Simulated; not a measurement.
Base system: TaN in the rock salt structure (space group Fm-3m, No. 225; a = 4.376 Å).

The other end (x = 1) is NbN in the rock salt structure (space group Fm-3m, No. 225): 10.50 Å³/atom, gap zero.

Level of theory: PBEsol, PAW, 420 eV (spin-orbit coupling left out).

One thing is altered: Nb replaces 50.0 % of the Ta, ordered in a cell of 8 atoms (starting symmetry P4/nmm) and fully relaxed.

Starting cell:

```xyz
8
Lattice="0.0000 -2.1889 -2.1889 0.0000 -2.1889 2.1889 -8.7557 0.0000 0.0000" Properties=species:S:1:pos:R:3 pbc="T T T"
N      0.0000     0.0000     0.0000
N     -6.5668    -2.1889     0.0000
N     -4.3778    -2.1889    -2.1889
N     -2.1889    -2.1889     0.0000
Nb    -6.5668    -2.1889    -2.1889
Ta    -4.3778    -2.1889     0.0000
Ta    -2.1889     0.0000     0.0000
Nb     0.0000    -2.1889     0.0000
```

Task: What does the calculation give for the deviation of the volume from the linear after the change?

Result: The deviation of the volume from the linear (Vegard-type) interpolation amounts to +0.1 %.

Task: Predict the new mixing energy.

Result: The mixing energy comes out as -0.05 eV/atom (to 0.01 eV only: unlike meshes or grids). Most of it is gained as the atoms of the ordered cell shift off their ideal rock salt sites. Symmetry forbids such shifts in the cubic two-atom cells of TaN and NbN, so the value doesn't measure a preference for Ta–Nb mixing alone.

Each cell is one ordered arrangement of few atoms, which overstates ordering effects compared with a random alloy. Whether these cells are dynamically stable was not tested. The final runs are not spin-polarised. This is not the structure that TaN has at room temperature and ambient pressure.
